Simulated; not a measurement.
## rock-salt TiC (1 1 1) on cubic SrTiO3 (1 1 1) (film strained to the substrate, started from cuts of the bulks and a machine-learned relaxation; slabs Sr6O18Ti5 and C12Ti12, which can lie off the formulas)

A periodic stack without vacuum, rock-salt TiC (1 1 1) on cubic SrTiO3 (1 1 1) (film strained to the substrate, started from cuts of the bulks and a machine-learned relaxation; slabs Sr6O18Ti5 and C12Ti12, which can lie off the formulas): substrate slab Sr6O18Ti5, film C12Ti12, surface cells [[-1, 1], [-1, 0]] and [[2, -1], [1, 1]], film strained by +4.9 and +4.9 %, outermost planes OSr/OSr and C/Ti as cut, which need not be the usual terminations and can put a slab off its formula.

The start was prepared with a machine-learned potential, and the result is one local minimum, with the in-plane cell held and forces under 0.04 eV/Å; the film can end far from its bulk form.

The numbers are results of PBE (plane waves to 420 eV, PAW), not measurements. No spin–orbit coupling; the runs are not spin-polarised; PBE gaps are too small against experiment. Its k-point mesh 6×6×1, Fermi–Dirac width 0.05 eV.

- interface area = 26.8 Å²
- period = 23.69 Å
- heights between the nearest atoms of the two slabs at the two interfaces = 0.83 and 1.84 Å
- Sr–Ti contacts across the interfaces within 1.22 times the sum of covalent radii = 6, mean 3.56 Å
- C–Sr contacts across the interfaces within 1.22 times the sum of covalent radii = 4, mean 2.91 Å
- O–Ti contacts across the interfaces within 1.22 times the sum of covalent radii = 3, mean 1.89 Å
- Ti–Ti contacts across the interfaces within 1.22 times the sum of covalent radii = 3, mean 3.57 Å

These are not all the contacts: at the interface with the smaller height, carbon atoms of the film have also formed short C–O bonds with oxygen atoms of the substrate.

```yaml
crystal:
  lattice:
    - [5.56510, -0.00007, -0.17224]
    - [2.78128, 4.82149, -0.11985]
    - [-0.98026, -2.16692, 23.74431]
  atoms:
    - { symbol: Sr, position: [0.52774, 0.80879, 0.05710] }
    - { symbol: O, position: [0.09448, 0.21158, 0.03185] }
    - { symbol: O, position: [0.94430, 0.81036, 0.03230] }
    - { symbol: O, position: [0.54305, 0.36264, 0.03182] }
    - { symbol: Sr, position: [0.20006, 0.51358, 0.13227] }
    - { symbol: Ti, position: [0.86319, 0.15646, 0.08421] }
    - { symbol: O, position: [0.66560, 0.05203, 0.13314] }
    - { symbol: O, position: [0.73891, 0.50503, 0.13215] }
    - { symbol: O, position: [0.19591, 0.97980, 0.13428] }
    - { symbol: Sr, position: [0.87593, 0.22940, 0.22911] }
    - { symbol: Ti, position: [0.53959, 0.87443, 0.18692] }
    - { symbol: O, position: [0.41223, 0.69218, 0.23057] }
    - { symbol: O, position: [0.36270, 0.21559, 0.23239] }
    - { symbol: O, position: [0.88770, 0.73870, 0.22624] }
    - { symbol: Sr, position: [0.54462, 0.95337, 0.32784] }
    - { symbol: Ti, position: [0.20536, 0.59912, 0.28031] }
    - { symbol: O, position: [0.01295, 0.47369, 0.32561] }
    - { symbol: O, position: [0.05073, 0.95069, 0.32173] }
    - { symbol: O, position: [0.53216, 0.43633, 0.33144] }
    - { symbol: Sr, position: [0.21017, 0.67653, 0.42199] }
    - { symbol: Ti, position: [0.87622, 0.32006, 0.37596] }
    - { symbol: O, position: [0.76550, 0.12238, 0.42534] }
    - { symbol: O, position: [0.72587, 0.64255, 0.42736] }
    - { symbol: O, position: [0.24127, 0.14653, 0.41554] }
    - { symbol: Sr, position: [0.82009, 0.43281, 0.51747] }
    - { symbol: Ti, position: [0.52790, 0.06876, 0.47133] }
    - { symbol: O, position: [0.34253, 0.92570, 0.52181] }
    - { symbol: O, position: [0.37557, 0.40327, 0.50607] }
    - { symbol: O, position: [0.82306, 0.90811, 0.53982] }
    - { symbol: C, position: [0.28486, 0.02503, 0.57480] }
    - { symbol: C, position: [0.82874, 0.89362, 0.59431] }
    - { symbol: C, position: [0.14599, 0.27275, 0.60415] }
    - { symbol: C, position: [0.50379, 0.96485, 0.70298] }
    - { symbol: C, position: [0.83309, 0.30265, 0.70158] }
    - { symbol: C, position: [0.17985, 0.63283, 0.70185] }
    - { symbol: C, position: [0.51241, 0.35038, 0.80746] }
    - { symbol: C, position: [0.84672, 0.68445, 0.80722] }
    - { symbol: C, position: [0.17884, 0.01842, 0.80742] }
    - { symbol: C, position: [0.52162, 0.73936, 0.92116] }
    - { symbol: C, position: [0.85300, 0.06784, 0.91096] }
    - { symbol: C, position: [0.18607, 0.40202, 0.91192] }
    - { symbol: Ti, position: [0.50157, 0.24132, 0.65709] }
    - { symbol: Ti, position: [0.86826, 0.61077, 0.65731] }
    - { symbol: Ti, position: [0.14322, 0.96764, 0.65743] }
    - { symbol: Ti, position: [0.51114, 0.65671, 0.75510] }
    - { symbol: Ti, position: [0.84153, 0.99378, 0.75803] }
    - { symbol: Ti, position: [0.17676, 0.32581, 0.75834] }
    - { symbol: Ti, position: [0.51634, 0.03694, 0.85594] }
    - { symbol: Ti, position: [0.84564, 0.37817, 0.85589] }
    - { symbol: Ti, position: [0.18558, 0.70824, 0.85569] }
    - { symbol: Ti, position: [0.52368, 0.39960, 0.95395] }
    - { symbol: Ti, position: [0.87856, 0.75718, 0.95424] }
    - { symbol: Ti, position: [0.16598, 0.11074, 0.95397] }
```
